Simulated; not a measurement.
HgSe in the zinc blende structure (space group F-43m, No. 216)

Space group F-43m (No. 216); a = 6.1835 Å, b = 6.1835 Å, c = 6.1835 Å, α = 90.00°, β = 90.00°, γ = 90.00°

| atom | site | symmetry | x | y | z |
|---|---|---|---|---|---|
| Se | 4d | -43m | 0.7500 | 0.7500 | 0.7500 |
| Hg | 4a | -43m | 0.0000 | 0.0000 | 0.0000 |
(The calculation used a cell of 2 atoms; values per cell refer to that cell.)

The values are results of plane-wave PAW DFT at the r2SCAN level (unnamed code 500 eV), no spin-orbit coupling, not measurements. Γ-centred 9×9×9 mesh, Fermi–Dirac width 0.05 eV.

```json
{
  "volume_per_atom": "29.55 Å³",
  "density": "7.85 g/cm³",
  "band_gap": "zero",
  "total_energy": "-9653.230 eV/atom (σ→0; compares only within this code and set-up)"
}
```

With Hg present, leaving out spin-orbit coupling can change the band edges. Stability against distortions was not tested. The final runs are not spin-polarised. The zero or small gap of HgSe can change with the level of theory.
